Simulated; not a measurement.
## Unnamed-code run on GeO₂ (P3_221, 9 atoms in the cell): self-consistent single point

Level of theory: PBEsol, PAW files made with PBE (plane waves; the unnamed code).

Input as run:

Unnamed-code input:
```yaml
crystal:
  lattice:
    - [5.031049, 0.000000, 0.000000]
    - [-2.515525, 4.357017, 0.000000]
    - [0.000000, 0.000000, 5.733260]
  atoms:
    - { symbol: Ge, position: [0.551540, 0.551540, 0.500000] }
    - { symbol: Ge, position: [0.448460, 0.000000, 0.166667] }
    - { symbol: Ge, position: [0.000000, 0.448460, 0.833333] }
    - { symbol: O, position: [0.305930, 0.395110, 0.744680] }
    - { symbol: O, position: [0.604890, 0.910820, 0.411347] }
    - { symbol: O, position: [0.089180, 0.694070, 0.078013] }
    - { symbol: O, position: [0.395110, 0.305930, 0.255320] }
    - { symbol: O, position: [0.910820, 0.604890, 0.588653] }
    - { symbol: O, position: [0.694070, 0.089180, 0.921987] }
kpoints:
  mp_grid:
    grid: [4, 4, 3]
hamiltonian:
  xc: pbesol
  pseudopotentials:
    paw: { folder: ./paw }
    kind: paw
scf:
  occupations:
    method: fixed
output:
  forces: true
  eigenvalues: true
  stress: true
```

Output (repeated stretches shortened):

```
WARN the atoms were moved onto the symmetric positions of the space group found under crystal.symmetry.tolerance 1.0e-5 (fractional …
WARN basis.ecutwfc = 420 eV, the default
WARN dft: RAYON_NUM_THREADS=1 ignored (pool sized by the plan → 1); use --threads N
Pseudopotentials: kind: paw
Pseudopotential: Ge, paw, valence charge 14
Pseudopotential: O, paw, valence charge 6
Crystal: 9 atoms, lattice volume = 125.675 Å³
Basis set: ecut = 420 eV, 2473 PW (Γ), exchange–correlation on 72×72×80 points (8 copies of the dense FFT grid, shifted against one another)
Bands: 48, of which v1, the nominal top of the filled ones, is band 39 counted from 1 (38 counted from 0)
Symmetry: 6 space group operations
Space group: P3221 (ITA 154), of the structure as read, at distance tolerance 5.0e-5 Å
k-points: 9 of 48 (time reversal used)
PAW frozen core: Ge, regenerated for the run's functional, and the local potential with it
PAW frozen core: O, regenerated for the run's functional, and the local potential with it
Initial density: superposition of atomic densities (chi_scale 0.1, normalization cell, long waves kept (reshape's long-wave potential 0.04 eV rms))
Initial wavefunctions: pseudopotential atomic-orbital guess
Eigensolver: davidson
Functional: x = pbesol(κ = 0.804, μ = 0.12345679012345678), c = pbesol(β = 0.046)
SCF iter   1: F=—  HF=-16126.921123 eV  |F-HF|=—  |Δ(HF+E_count)|=         —  Δρ=9.13e-2  dr2=6.14e0  ethr=3.10e-3  ⟨swp⟩=5.0  Hψ=1479  notcnv=0  defer=61
all-band conjugate gradients solve this SCF's bands
preconditioner: auto → Resta (q_TF=auto, 2.520 Å⁻¹)
SCF iter   2: F=—  HF=-16125.404435 eV  |F-HF|=—  |Δ(HF+E_count)|=    1.52e0  Δρ=4.26e-2  dr2=9.88e-1  ethr=3.10e-3  ⟨swp⟩=3.0  Hψ=880  notcnv=0  defer=59
SCF iter   3: F=—  HF=-16125.159240 eV  |F-HF|=—  |Δ(HF+E_count)|=   2.45e-1  Δρ=1.35e-2  dr2=1.88e-1  ethr=1.27e-3  ⟨swp⟩=2.0  Hψ=589  notcnv=0  defer=59
SCF iter   4: F=—  HF=-16125.125405 eV  |F-HF|=—  |Δ(HF+E_count)|=   3.38e-2  Δρ=2.44e-3  dr2=6.04e-3  ethr=2.41e-4  ⟨swp⟩=3.0  Hψ=778  notcnv=0  defer=62
SCF iter   5: F=—  HF=-16125.127531 eV  |F-HF|=—  |Δ(HF+E_count)|=   2.13e-3  Δρ=1.45e-3  dr2=1.96e-3  ethr=7.74e-6  ⟨swp⟩=2.0  Hψ=778  notcnv=0  defer=62
SCF iter   6: F=—  HF=-16125.130556 eV  |F-HF|=—  |Δ(HF+E_count)|=   3.03e-3  Δρ=2.91e-4  dr2=1.03e-4  ethr=2.51e-6  ⟨swp⟩=2.0  Hψ=607  notcnv=0  defer=62
SCF iter   7: F=—  HF=-16125.130736 eV  |F-HF|=—  |Δ(HF+E_count)|=   1.80e-4  Δρ=3.60e-5  dr2=2.37e-6  ethr=1.32e-7  ⟨swp⟩=2.0  Hψ=762  notcnv=0  defer=58
SCF iter   8: F=—  HF=-16125.130749 eV  |F-HF|=—  |Δ(HF+E_count)|=   1.25e-5  Δρ=6.84e-6  dr2=7.89e-8  ethr=1.28e-10  ⟨swp⟩=10.7  Hψ=2419  notcnv=0
SCF iter   9: F=-16125.130749 eV  HF=-16125.130749 eV  |F-HF|=3.56e-9  |Δ(HF+E_count)|=   1.36e-7  Δρ=1.44e-6  dr2=2.35e-9  ethr=1.01e-10  ⟨swp⟩=3.1  Hψ=1592  notcnv=0
SCF 1 converged in 9 iterations: F = -16125.130749 eV  dr2 = 2.35e-9
SCF converged after 9 iterations
Free energy (F): -16125.130749 eV
Harris-Foulkes:  -16125.130749 eV  (|F-HF|=3.56e-9)
Internal energy: -16125.130749 eV  (E = F + TS)
E sigma→0 (E₀):  -16125.130749 eV
Fermi energy:    3.331293 eV
--- Per-component energies (eV) ---
  E_band       = -725.248775
  E_kinetic    = 1282.610971
  E_local      = -10137.531060  (includes V_loc(G=0)·N_el)
  E_nonlocal   = 999.081215
  E_hartree    = 4519.269155
  E_xc         = -628.285057
  E_vxc        = -728.692426  (∫ρ·V_xc dr)
  E_paw        = -6885.596871  (= ΣΔE_a)
  E_vpaw       = -1179.260874  (= ΣTr[D̂ρ^β])
  E_aug_tail   = 0.004638  (compensation charges beyond the density's cutoff)
  E_ewald      = -5277.649280
  E_core_change = 2.965541  (= ΣΔE_core)
  E_smearing   = -0.000000  (= −TS)
  E_closure    = -0.000000  (closes the sum)
  Σ components = -16125.130749   (vs F -16125.130749, Δ=0.00e0)
--- Forces (eV/Å), atoms counted from 1 ---
  atom   1  Ge    -0.04676778    -0.08100418    -0.00000000
  atom   2  Ge     0.09353557     0.00000001    -0.00000000
  atom   3  Ge    -0.04676779     0.08100417    -0.00000000
  atom   4  O     -0.14705297     0.10547518    -0.08290181
  atom   5  O     -0.01781770    -0.18008920    -0.08290181
  atom   6  O      0.16487067     0.07461402    -0.08290181
  atom   7  O      0.16487068    -0.07461400     0.08290181
  atom   8  O     -0.14705296    -0.10547520     0.08290181
  atom   9  O     -0.01781772     0.18008920     0.08290181
  max |Σ_I F_I| component: 1.11e-16 eV/Å
--- Stress (GPa, compression-positive) ---
       -3.095338       0.000000      -0.000000
        0.000000      -3.095338       0.000000
       -0.000000      -0.000000      -3.206956
  P = ⅓ Tr σ = -3.1325 GPa (-31.325 kbar)
  The stress holds the Pulay correction. Without it, at fixed plane waves, as pw.x and ABINIT print it: P = -3.5973 GPa
--- Band table (eV; the first three rows and the last of 9) ---
  k-point 0: bands = ["-19.9143", "-19.9073", "-19.9073", "-19.8386", "-19.8386", "-19.6704", "-19.6704", "-19.6645", "-19.6406", "-19.5697", "-19.5553", "-19.5553", "-19.5427", "-19.5427", "-19.5158", "-15.2347", "-13.5444", "-13.5444", "-12.7639", [...]
  k-point 1: bands = ["-19.9120", "-19.9091", "-19.9080", "-19.8809", "-19.7681", "-19.6969", "-19.6734", "-19.6604", "-19.6467", "-19.5678", "-19.5653", "-19.5552", "-19.5360", "-19.5351", "-19.5205", "-14.9908", "-14.3448", "-12.9699", "-12.7505", [...]
  k-point 2: bands = ["-19.9110", "-19.9030", "-19.9020", "-19.8408", "-19.8252", "-19.6978", "-19.6698", "-19.6630", "-19.6444", "-19.5662", "-19.5569", "-19.5514", "-19.5451", "-19.5423", "-19.5199", "-15.0185", "-13.7196", "-13.5103", "-12.8428", [...]
  k-point 8: bands = ["-19.9094", "-19.8983", "-19.8910", "-19.8541", "-19.7979", "-19.7242", "-19.6663", "-19.6643", "-19.6567", "-19.5603", "-19.5568", "-19.5523", "-19.5433", "-19.5404", "-19.5299", "-14.5768", "-14.0877", "-13.5013", "-12.9176", [...]
```

The run converged in 9 iterations.

The starting cell comes from a database of computed structures (which also holds hypothetical and non-ambient phases and stackings), without a prior relaxation at this level. Its lattice was rescaled by a random factor within 2.5 % of one. With a pressure of about -3 GPa the cell is away from its equilibrium volume at this level. The unnamed code's pressure includes its estimate of the finite-basis (Pulay) stress.
